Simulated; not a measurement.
# VN, response to strain

The parent structure is VN (space group P-6m2, No. 187; a = 2.7113 Å, c = 2.6207 Å; a cell from a computed database, its experimental status unchecked; relaxed with 0.1 eV smearing).

Strains are applied to the cell and any free atomic positions relax.

The values are results of PBEsol (PAW; 420 eV plane waves; no spin-orbit coupling), earlier PAW set, not measurements.

Notes on the quantities. pressure: mean of the normal stresses, compression positive.

| isotropic strain (%) | pressure (GPa) |
|---|---|
| -5.25 | 83.2 |
| -0.54 | 6.1 |
| 0 | 0.0 |
| 1.29 | ? |
| 1.79 | -17.3 |

Task: Fit P = P₀ − Bδ + Cδ² with δ = (1 + ε)³ − 1 to the rows shown and predict the withheld row.

Result: Least squares on the printed values gives P₀ = -0.2 GPa, B = 379 GPa (at held cell shape), C = 1200 GPa (largest residual 0.2 GPa); this predicts -13.2 GPa, and the run gives -12.9 GPa, 0.3 higher.

Whether these cells are dynamically stable was not tested. Starting moments died away, wholly or in part, for the base; another magnetic solution may exist. The final runs are not spin-polarised.
